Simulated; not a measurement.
Take Bi₂Te₃ in the Bi2Te3 type structure (space group R-3m, No. 166; a = 4.395 Å, c = 31.384 Å (hexagonal axes)) as the base.

The values are results of r2SCAN+rVV10 (plane waves to 500 eV, PAW, no SOC), not measurements.

For the base:

The gap character is direct at Γ and the shortest interatomic distance is 3.061 Å.

Modification: the layers are restacked (two layers a cell, second turned by 180° and not shifted, start P6_3/mmc; a/√3 is a third of the long diagonal of a hexagonal layer's cell, and shifts in brackets are in units of the in-plane vectors) and relaxed.

Starting cell:

```yaml
crystal:
  lattice:
    - [-2.19727, -3.80578, 0.00000]
    - [-2.19727, 3.80578, 0.00000]
    - [0.00000, 0.00000, -20.92286]
  atoms:
    - { symbol: Te, position: [0.33333, 0.66667, 0.00000] }
    - { symbol: Bi, position: [0.66667, 0.33333, 0.91815] }
    - { symbol: Te, position: [0.00000, 0.00000, 0.82064] }
    - { symbol: Bi, position: [0.33333, 0.66667, 0.72314] }
    - { symbol: Te, position: [0.66667, 0.33333, 0.64129] }
    - { symbol: Te, position: [0.66667, 0.33333, 0.50000] }
    - { symbol: Bi, position: [0.33333, 0.66667, 0.41815] }
    - { symbol: Te, position: [0.00000, 0.00000, 0.32064] }
    - { symbol: Bi, position: [0.66667, 0.33333, 0.22314] }
    - { symbol: Te, position: [0.33333, 0.66667, 0.14129] }
```

### Question
What happens to the gap character?

### Answer
The gap character (in this cell's own zone, which can be folded) goes from direct at Γ to indirect, Γ–M (29 % along) → Γ.

### Question
What does the calculation give for the shortest interatomic distance after the change?

### Answer
The shortest interatomic distance drops by 0.007 Å, from 3.061 Å to 3.054 Å.

With Bi and Te present, leaving out spin-orbit coupling can change the band edges. No phonon test of stability was made. k-point labels follow each cell's own Brillouin zone.

The program is a first-principles code.
